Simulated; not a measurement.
# PbTe (within 0.1 Å of P6₃/mmc, No. 194, 8 atoms in the cell; start mp-2517816; NiAs-type, not the rocksalt ground state)

Computed with r²SCAN (PAW).

Settings: plane-wave cutoff 560 eV, 6×8×6 k mesh (along the axes of the cell as run), Fermi–Dirac smearing 0.01 eV, scalar-relativistic PAW data made under PBE.

Cell (relaxed with PBEsol):

```yaml
crystal:
  lattice:
    - [7.83445, 0.00000, 0.00000]
    - [0.00000, 4.47772, 0.00000]
    - [0.00000, 0.00000, 7.74330]
  atoms:
    - { symbol: Te, position: [0.24972, 0.75000, 0.08361] }
    - { symbol: Te, position: [0.75028, 0.25000, 0.91639] }
    - { symbol: Te, position: [0.25028, 0.25000, 0.58361] }
    - { symbol: Te, position: [0.74972, 0.75000, 0.41639] }
    - { symbol: Pb, position: [0.00026, 0.75000, 0.74976] }
    - { symbol: Pb, position: [0.99974, 0.25000, 0.25024] }
    - { symbol: Pb, position: [0.49974, 0.25000, 0.24976] }
    - { symbol: Pb, position: [0.50026, 0.75000, 0.75024] }
```

For PbTe (within 0.1 Å of P6₃/mmc, No. 194, 8 atoms in the cell; start mp-2517816; NiAs-type, not the rocksalt ground state), the band gap comes out as 0.29 eV and the smallest direct gap on the k points sampled comes out as 0.35 eV.

Note: cell and atoms aren't relaxed at this level (pressure 1.9 GPa).

Spin–orbit coupling is not included; it can close the smallest gap of 0.29 eV.

The computed numbers hold no vibrational or temperature effects.

Cost on a shared machine: around 2.4 core-minutes (rough).

A start named mp-… is a Materials Project structure, which need not be a measured phase.

The program is a quantum-chemistry and plane-wave code.
